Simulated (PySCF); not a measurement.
**Several settings converged on C (diamond with one atom moved off its site, R-3m, 2 atoms in the cell)**

```yaml
crystal:
  lattice:
    - [0.00000, 1.79242, 1.79242]
    - [1.79242, 0.00000, 1.79242]
    - [1.79242, 1.79242, 0.00000]
  atoms:
    - { symbol: C, position: [0.00805, 0.00805, 0.00805] }
    - { symbol: C, position: [0.25000, 0.25000, 0.25000] }
```

Base method: PySCF with PBE, Gaussian basis gth-dzvp-molopt-sr, GTH pseudopotentials gth-pbe, FFT density fitting with multigrid.

Base settings: cell.basis = gth-dzvp-molopt-sr; cell.pseudo = gth-pbe; cell.ke_cutoff = 110 Ha; make_kpts mesh = 5 5 5; mf.xc = pbe; smearing.sigma = 0.000367493 Ha; smearing.method = fermi; solver class = KRKS; density fitting = multigrid_numint; mf.conv_tol = 1e-08 Ha.

Core times come from one kind of shared machine, to one figure; runs under 30 s give none.

**The k-point mesh**

The second cell is the first with its lattice scaled by 0.98.

Only quantities that move along the ladder and can be compared are tabulated.

```tsv
kmesh	free energy less the last step's (meV/atom)	energy of the compressed cell less the first (meV/atom)	core time / last (rough)
3 3 3	290.24	34.48	0.2
4 4 4	66.03	25.69	0.3
5 5 5	16.59	23.84	0.4
6 6 6	4.26	23.39	0.7
7 7 7	0.94	23.27	0.9
8 8 8	0.00	23.24	1
```

Coarsest kmesh that holds the free energy within 2 meV/atom of the last step, with all finer ones: 7 7 7; the step before is off by 4.3 meV/atom.

Coarsest kmesh that holds the energy of the compressed cell less the first within 2 meV/atom of the last step, with all finer ones: 5 5 5, at about 0.4 of the last step's time; the step before is off by 2.5 meV/atom.

The energy difference between the two cells stays within 1 meV/atom of the last step's from 5 5 5 on, the total only from 7 7 7 on: much of the error is common to both cells and cancels.

**Shifted k-point meshes**

Moved along: scaled_center.

Only quantities that move along the ladder and can be compared are tabulated.

```tsv
kmesh	free energy less the last step's (meV/atom)	core time / last (rough)
3 3 3	4.14	0.1
4 4 4	0.91	0.2
5 5 5	0.31	0.3
6 6 6	0.11	0.5
7 7 7	0.03	0.9
8 8 8	0.00	1
```

Coarsest kmesh that holds the free energy within 2 meV/atom of the last step, with all finer ones: 4 4 4, at about 0.2 of the last step's time; the step before is off by 4.1 meV/atom.

**The width of Fermi-Dirac smearing**

The mesh stays at the base's, so the ladder's end is converged at best in this setting alone.

Diamond has a wide gap, so widths far below it leave the filling of the levels, and with it the energy, unchanged.

Only quantities that move along the ladder and can be compared are tabulated.

| smearing.sigma | free energy less the last step's (meV/atom) | energy extrapolated to zero width less the last step's (meV/atom) | core time / last (rough) |
|---|---|---|---|
| 0.0367493 Ha | -32.56 | 39.76 | 1.0 |
| 0.0183747 Ha | -1.00 | 1.85 | 1.0 |
| 0.00734986 Ha | 0.00 | 0.00 | 0.8 |
| 0.00367493 Ha | 0.00 | 0.00 | 0.7 |
| 0.000734986 Ha | 0.00 | 0.00 | 1 |

Widest smearing.sigma that holds the free energy within 0.5 meV/atom of the last step, with all finer ones: 0.00734986 Ha; the step before is off by 1.00 meV/atom.

Widest smearing.sigma that holds the energy extrapolated to zero width within 0.5 meV/atom of the last step, with all finer ones: 0.00734986 Ha; the step before is off by 1.9 meV/atom.

On the base run: the starting cell has typed, rounded lattice constants, without a prior relaxation at this level. Its lattice was rescaled by up to half a per cent. One atom was moved a little off its site on purpose. Values carry the incompleteness of an atom-centred basis.
